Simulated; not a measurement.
## A computed series for GaN: element substitutions

Start from GaN in the wurtzite structure (space group P6_3mc, No. 186).

```yaml
crystal:
  lattice:
    - [3.18330, 0.00000, 0.00000]
    - [-1.59165, 2.75682, 0.00000]
    - [0.00000, 0.00000, 5.18388]
  atoms:
    - { symbol: Ga, position: [0.66667, 0.33333, 0.00099] }
    - { symbol: Ga, position: [0.33333, 0.66667, 0.50099] }
    - { symbol: N, position: [0.66667, 0.33333, 0.62421] }
    - { symbol: N, position: [0.33333, 0.66667, 0.12421] }
```

Each row replaces one element on all its sites; cell and atoms are relaxed.

All numbers come from DFT with r2SCAN, PAW potentials and a 500 eV plane-wave cutoff, no spin-orbit coupling, earlier PAW set.

```tsv
variant	band gap	space group	width of the top valence band	volume per atom	c/a ratio
base	2.35 eV	P6_3mc (No. 186)	2.85 eV	11.37 Å³	1.628
N → B	zero	P6_3/mmc (No. 194)	–	13.84 Å³	–
Ga → Al	4.87 eV	P6_3mc (No. 186)	[?]	10.40 Å³	1.602
Ga → B	[?]	P6_3mc (No. 186)	[?]	5.89 Å³	1.654
N → Sb	0.41 eV	P6_3mc (No. 186)	2.87 eV	28.83 Å³	1.650
```

### Question
What belongs in the blanks?

### Answer

- Ga → Al, width of the top valence band: 2.41 eV
- Ga → B, band gap: 5.74 eV
- Ga → B, width of the top valence band: 5.63 eV

Spin-orbit coupling, missing from the scalar runs, can matter with Sb. Stability against distortions was not tested. As relaxed here, GaB is a hypothetical phase, not in the database extracts checked. For GaSb in this form, whether it has been made was not checked. The final runs are not spin-polarised. Wurtzite is not the usual structure of GaSb (zincblende) or BN (layered hexagonal or cubic) at room temperature and ambient pressure.
